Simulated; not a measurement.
Start from CuCl in the zinc blende structure (space group F-43m, No. 216; a = 5.3574 Å). Axes: x, y, z lie along the cube axes.

All numbers come from an electronic-structure code, r2SCAN, PAW, cutoff 500 eV, scalar-relativistic without spin-orbit coupling.

Free-standing slabs (2 atom(s) a layer) normal to [110] with 15 Å of vacuum; in-plane cell held at bulk.

One change was made to it. Results:

```json
[
 {"quantity": "band gap", "base": "0.97 eV", "after": "2.78 eV"},
 {"quantity": "shortest interatomic distance", "base": "232.0 pm", "after": "205.9 pm"},
 {"quantity": "gap character", "base": "–", "after": "indirect, Z → Γ"}
]
```

Which of these changes matches the shifts?
A) 2 layers
B) 3 layers
C) 1 layer

C, 1 layer. For comparison, the band gap in the other runs: 3 layers gives 1.78 eV; 2 layers gives 1.78 eV.

Stability against distortions was not tested. No Hubbard U is applied. All final runs are without spin polarisation. Labels are those of the standard path for the cell's own space group.
